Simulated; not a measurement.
A geometry from early in the relaxation of the (10-1) surface of monoclinic ZrO2 in its 1x1 cell (cut with top plane O, bottom plane O), outermost plane spacing 0.60 Å in the ideal cut.

```xyz
36
Lattice="5.2418 0.0000 0.0000 0.0000 6.8179 0.0000 0.0000 0.0000 28.0000" Properties=species:S:1:pos:R:3 pbc="T T T"
O      3.5316     5.3611     8.0880
Zr     2.8504     3.3936     8.6899
O      3.8959     1.3840     8.8564
O      1.3458     1.8780     9.0540
Zr     2.3914     6.6864     9.2204
O      1.7102     4.7189     9.8223
O      4.3311     3.5832    10.1060
Zr     5.0123     1.6157    10.7079
O      3.9667     6.4240    10.8743
O      1.2750     0.1001    11.0719
Zr     0.2295     4.9085    11.2384
O      0.9107     2.9410    11.8402
O      3.5316     1.8053    12.1239
Zr     2.8504     6.6557    12.7258
O      3.8959     4.6461    12.8923
O      1.3458     5.1401    13.0898
Zr     2.3914     3.1305    13.2563
O      1.7102     1.1631    13.8582
O      4.3311     0.0273    14.1418
Zr     5.0123     4.8778    14.7437
O      3.9667     2.8682    14.9102
O      1.2750     3.3622    15.1077
Zr     0.2295     1.3526    15.2742
O      0.9107     6.2031    15.8761
O      3.5316     5.0673    16.1597
Zr     2.8504     3.0999    16.7616
O      3.8959     1.0903    16.9281
O      1.3458     1.5843    17.1257
Zr     2.3914     6.3926    17.2921
O      1.7102     4.4252    17.8940
O      4.3311     3.2894    18.1777
Zr     5.0123     1.3220    18.7796
O      3.9667     6.1303    18.9460
O      1.2750     6.6243    19.1436
Zr     0.2295     4.6147    19.3101
O      0.9107     2.6473    19.9120
```

Set-up: 36 atoms, O24Zr12, 11.8 Å thick at the start; mesh 5x4x1; 0.025 eV smearing; dipole correction on; one frame; start symmetry kept, larger cells not searched; no spin, no spin-orbit, no U.

### Question
Which of the free atoms feel forces over three tenths of the largest in PBE, and what are they?

### Answer


```tsv
atom	Fx (eV/Å)	Fy	Fz
Zr5	2.68	1.19	0.21
Zr32	2.68	-1.19	-0.21
Zr2	1.34	-0.03	2.34
Zr35	1.34	0.03	-2.34
O1	-2.00	-0.93	-0.09
O36	-2.00	0.93	0.09
Zr8	0.04	0.02	-1.71
Zr29	0.04	-0.02	1.71
O3	-1.07	0.25	0.36
O34	-1.07	-0.25	-0.36
O4	0.76	-0.20	-0.34
O33	0.76	0.20	0.34
```
